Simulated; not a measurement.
Base system: InSe in the beta-GaS type structure (space group P6_3/mmc, No. 194; a = 4.032 Å, c = 16.764 Å; layered, stacked along the Cartesian z axis).

Calculations: PBE-D3(BJ)/PAW, no spin-orbit coupling.

For the base:

The gap character comes out as direct at Γ. The band gap is 0.37 eV, the shortest interatomic distance comes out as 2.660 Å and the density is 5.45 g/cm³.

Now apply this change: each Se–In–In–Se layer is cut through its In–In bonds, and the In–Se halves are stacked, all facing the same way, into a hypothetical crystal without In–In bonds (two halves a cell, second shifted by a/√3 one way, start P3m1; a/√3 is a third of the long diagonal of a hexagonal layer's cell, and shifts in brackets are in units of the in-plane vectors) and relaxed.

Starting cell:

```
CELL_PARAMETERS angstrom
     -2.01605    -3.49190     0.00000
     -2.01605     3.49190     0.00000
      0.00000     0.00000    -8.60325
ATOMIC_POSITIONS crystal
  Se 0.33333 0.66667 0.00000
  In 0.66667 0.33333 0.85044
  Se 0.66667 0.33333 0.50000
  In 0.00000 0.00000 0.35044
```

Question: How does this affect the gap character?

Answer: The gap character (in this cell's own zone, which can be folded) becomes indirect, H–A (77 % along) → A (base: direct at Γ).

Question: How does this affect the energy relative to the base?

Answer: The energy increases by 0.10 eV/atom, with the In–In bonds broken, so this is no stacking energy of whole layers (to 0.01 eV only: unlike meshes or grids).

Question: Estimate the effect on the band gap.

Answer: The band gap decreases by 0.25 eV to 0.12 eV.

Question: Predict the new shortest interatomic distance.

Answer: The shortest interatomic distance falls by 0.079 Å, from 2.660 Å to 2.581 Å.

Question: What happens to the density?

Answer: The density remains 5.45 g/cm³.

No phonon test of stability was made. The zero or small gap of InSe can change with the level of theory. k-point labels follow each cell's own Brillouin zone.
